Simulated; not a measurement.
A zigzag WSe2 nanoribbon, N = 6, bare edges, off equilibrium:

```
CELL_PARAMETERS angstrom
     26.50000     0.00000     0.00000
      0.00000    14.50000     0.00000
      0.00000     0.00000     3.32000
ATOMIC_POSITIONS crystal
  Se 0.21068 0.38690 0.00000
  Se 0.21068 0.61310 0.00000
  W  0.24683 0.50000 0.50000
  Se 0.31917 0.38690 0.50000
  Se 0.31917 0.61310 0.50000
  W  0.35532 0.50000 0.00000
  Se 0.42766 0.38690 0.00000
  Se 0.42766 0.61310 0.00000
  W  0.46381 0.50000 0.50000
  Se 0.53615 0.38690 0.50000
  Se 0.53615 0.61310 0.50000
  W  0.57234 0.50000 0.00000
  Se 0.64464 0.38690 0.00000
  Se 0.64464 0.61310 0.00000
  W  0.68083 0.50000 0.50000
  Se 0.75317 0.38690 0.50000
  Se 0.75317 0.61310 0.50000
  W  0.78932 0.50000 0.00000
```
Starting moments (μB, in the order of the record's atoms Se Se W Se Se W Se Se W Se Se W Se Se W Se Se W): -0.4 -0.4 -0.4 0.0 0.0 0.0 0.0 0.0 0.0 0.0 0.0 0.0 0.0 0.0 0.0 0.4 0.4 0.4.

Calculation: PBE (plane waves to 420 eV, PAW). Mesh 1×1×20. Collinear spin, started with opposed moments. Isolated but for its images some 11 Å away. A hypothetical model, cut from the flat sheet. Values not marked SOC lack spin–orbit coupling. Fermi–Dirac width 0.05 eV. The two edges differ, and the field of the images 11 Å away isn't corrected.

Problem. What forces act on the atoms (eV/Å, in the order given)?

Solution. 
```csv
atom,Fx,Fy,Fz
Se1,-0.393,0.196,0.000
Se2,-0.393,-0.196,0.000
W3,0.434,0.000,0.000
Se4,-0.021,-0.723,0.000
Se5,-0.021,0.723,0.000
W6,0.135,0.000,0.000
Se7,-0.050,-0.705,0.000
Se8,-0.050,0.705,0.000
W9,0.070,0.000,0.000
Se10,-0.037,-0.684,0.000
Se11,-0.037,0.684,0.000
W12,0.093,0.000,0.000
Se13,0.038,-0.669,0.000
Se14,0.038,0.669,0.000
W15,-0.299,0.000,0.000
Se16,0.930,-0.476,0.000
Se17,0.930,0.476,0.000
W18,-1.366,0.000,0.000
```
